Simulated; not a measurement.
System: GaSe (P-6m2, No. 187). Method: r²SCAN (PAW).

Run with plane-wave cutoff 560 eV, 12×12×2 k mesh (along the axes of the cell as run), Fermi–Dirac smearing 0.01 eV, scalar-relativistic PAW data made under PBE.

Cell (relaxed at this level):

```yaml
crystal:
  lattice:
    - [3.77211, 0.00000, 0.00000]
    - [-1.88605, 3.26674, 0.00000]
    - [0.00000, 0.00000, 16.66638]
  atoms:
    - { symbol: Ga, position: [0.00000, 0.00000, 0.07318] }
    - { symbol: Ga, position: [0.00000, 0.00000, 0.92682] }
    - { symbol: Ga, position: [0.66667, 0.33333, 0.42682] }
    - { symbol: Ga, position: [0.66667, 0.33333, 0.57318] }
    - { symbol: Se, position: [0.66667, 0.33333, 0.85766] }
    - { symbol: Se, position: [0.66667, 0.33333, 0.14234] }
    - { symbol: Se, position: [0.33333, 0.66667, 0.64234] }
    - { symbol: Se, position: [0.33333, 0.66667, 0.35766] }
```

Question: Give the computed band gap.

Answer: 
- band gap = 1.59 eV (on the SCF k mesh)

Note: for a layered or molecular solid the relaxed cell lies over 5 % above the published volume, where the minimum can be shallow; the cell comes from a level without a dispersion term, which matters for the spacing of layers, chains or molecules; the volume lies 6 % above that of the published cell.

Spin–orbit coupling is not included.

Static lattice: no zero-point or thermal effects.

The program is an electronic-structure code.
